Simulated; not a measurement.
Response to strain in BP

Start from BP in the zinc blende structure (space group F-43m, No. 216; a = 4.5202 Å). Axes: x, y, z lie along the cube axes.

Strains are applied to the cell, with its other strains held at zero, and any free atomic positions relax.

Calculations: PBEsol (PAW; 420 eV plane waves; no SOC).

Notes on the quantities. pressure: mean of the normal stresses, compression positive. band gap: taken between levels at sampled k-points, which can miss the exact conduction-band minimum, so gap changes of about 0.01 eV (as from base to +0.50 %) are not resolved.

| case | pressure | band gap | electron mass |
|---|---|---|---|
| base | -0.01 GPa | 1.11 eV | 1.3 mₑ along k, 0.22 mₑ across (off the special points) |
| uniaxial strain ε_zz = −2.00 % | 3.54 GPa | 0.78 eV | 1.2 mₑ along k, 0.22 mₑ across (off the special points) |
| uniaxial strain ε_zz = −1.50 % | 2.62 GPa | 0.86 eV | 1.3 mₑ along k, 0.22 mₑ across (off the special points) |
| uniaxial strain ε_zz = −1.00 % | … | 0.95 eV | 1.3 mₑ along k, 0.22 mₑ across (off the special points) |
| uniaxial strain ε_zz = −0.50 % | 0.85 GPa | 1.03 eV | 1.3 mₑ along k, 0.22 mₑ across (off the special points) |
| uniaxial strain ε_zz = +0.50 % | -0.84 GPa | 1.10 eV | 1.3 mₑ along k, 0.22 mₑ across (off the special points) |
| uniaxial strain ε_zz = +1.50 % | -2.46 GPa | 1.04 eV | 1.2 mₑ along k, 0.22 mₑ across (off the special points) |
| uniaxial strain ε_zz = +2.00 % | -3.24 GPa | 1.01 eV | 1.2 mₑ along k, 0.22 mₑ across (off the special points) |
| uniaxial strain ε_zz = +2.50 % | -4.01 GPa | 0.98 eV | 1.2 mₑ along k, 0.22 mₑ across (off the special points) |
| uniaxial strain ε_zz = +3.00 % | -4.75 GPa | 0.95 eV | 1.2 mₑ along k, 0.22 mₑ across (off the special points) |

Task: Complete the table.

Result: 
- uniaxial strain ε_zz = −1.00 %, pressure: 1.73 GPa

Effective masses come from finite differences of ±0.01 Å⁻¹. Along k means along the line from Γ to the band edge. No phonon test of stability was made. k-point labels follow each cell's own Brillouin zone.
